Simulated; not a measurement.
Fe on the Si site in beta Si3N4: one set of geometries, relaxed with PBE, evaluated (PAW, plane waves to 420 eV, 500 eV under r2SCAN) with PBE, r2SCAN.

Cell and caveats: 84-site cell; 2×2×2 shifted k-points; start: the Si(1) site; charged states image-corrected; no Hubbard U; energies good to tenths of an eV; flagged in the runs: a host whose relaxation on this sampling wasn't shown to rest, host ions not shown at rest.

| quantity | PBE | r2SCAN |
|---|---|---|
| host gap (eV) | 4.25 | 4.90 |
| ε(+1/0) above the VBM (eV) | 0.29 | not settled |
| ε(0/−1) above the VBM (eV) | 0.78 | 0.54 |
| ε(−1/−2) above the VBM (eV) | 3.02 | 3.43 |
| neutral formation energy against bcc Fe, ferromagnetic, silicon (eV) | 4.86 | 4.85 |
| largest moment on one atom at charge 0 (μB) | 2.66 | 2.92 |
| largest moment on one atom at charge −1 (μB) | 3.35 | 3.54 |
| largest moment on one atom at charge −2 (μB) | 2.90 | 3.04 |

PBE narrows the gap by 0.65 eV against r2SCAN. The levels don't shift together: above the valence-band maximum, PBE puts ε(0/−1) higher than r2SCAN does, but ε(−1/−2) lower.

The program is a first-principles code.
